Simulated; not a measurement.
## FeCo with two functionals, isotropic strain −5.36 %

Consider FeCo in the CsCl type structure (space group Pm-3m, No. 221; a = 2.844 Å; ferromagnetic; relaxed with 0.1 eV smearing).

(Cell as relaxed with PBE.)

Levels (PAW): PBE (420 eV, scalar-relativistic without spin-orbit coupling); r2SCAN (500 eV, spin-orbit coupling left out).

Each level relaxes its own structure.

```json
[
 {"base": "volume per atom", "PBE": "11.51 Å³", "r2SCAN": "11.42 Å³"},
 {"base": "lattice parameter a", "PBE": "284.4 pm", "r2SCAN": "283.7 pm"},
 {"base": "band gap", "PBE": "zero", "r2SCAN": "zero"},
 {"base": "largest site moment", "PBE": "2.79 μB", "r2SCAN": "3.08 μB"}
]
```

One thing is altered: every lattice vector is shortened by 5.36 %, atoms relaxed at fixed cell.

```json
[
 {"quantity": "energy relative to the base (free energy F)", "PBE": "+0.218 eV/atom", "r2SCAN": "___"},
 {"quantity": "largest site moment", "PBE": "2.53 μB", "r2SCAN": "___"},
 {"quantity": "pressure", "PBE": "46.5 GPa", "r2SCAN": "___"},
 {"quantity": "magnetic state", "PBE": "ferromagnetic", "r2SCAN": "___"}
]
```

Q: What does r2SCAN give?

A: 
- energy relative to the base (free energy F), r2SCAN: +0.224 eV/atom
- largest site moment, r2SCAN: 2.85 μB
- pressure, r2SCAN: 47.9 GPa
- magnetic state, r2SCAN: ferromagnetic

PBE's energy relative to the base lies 0.0062 eV/atom below r2SCAN's; PBE's largest site moment lies 0.32 μB below r2SCAN's; PBE's pressure lies 1.4 GPa below r2SCAN's; the two agree on the magnetic state. Neither level is exact; r2SCAN is the comparison here, not a measurement.

The magnetic state is the one reached from the starting moments; the real material's order can differ, and small cells can't hold many antiferromagnetic ones. Stability against distortions was not tested.
